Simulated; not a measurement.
Start from Ca(OH)$_{2}$ (space group P-3m1, No. 164; a = 3.561 Å, c = 4.768 Å; layered).

Levels (PAW): PBEsol (420 eV, no spin-orbit coupling); HSE06 (420 eV, without spin-orbit coupling).

Its gap is 4.19 eV with PBEsol and 6.11 eV with HSE06.

Modification: cell and atoms relaxed at a pressure of 30 GPa.

With PBEsol the gap becomes 4.92 eV.

### Question
If the HSE06 correction stayed the same, what would the HSE06 gap be, and what does the HSE06 run give?

### Answer
A rigid correction of +1.92 eV gives 6.84 eV. The HSE06 run gives 6.96 eV, so the correction itself changes by +0.12 eV.

Single points use the geometry relaxed with PBEsol. HSE06 was sampled on its mesh, a few special points and the semilocal edge points, so its gap is an upper bound. Load acts through the strain it causes; cell and atoms are relaxed under it. Stability against distortions was not tested. No other phases were tried under pressure. No dispersion term is included in the PBEsol runs.
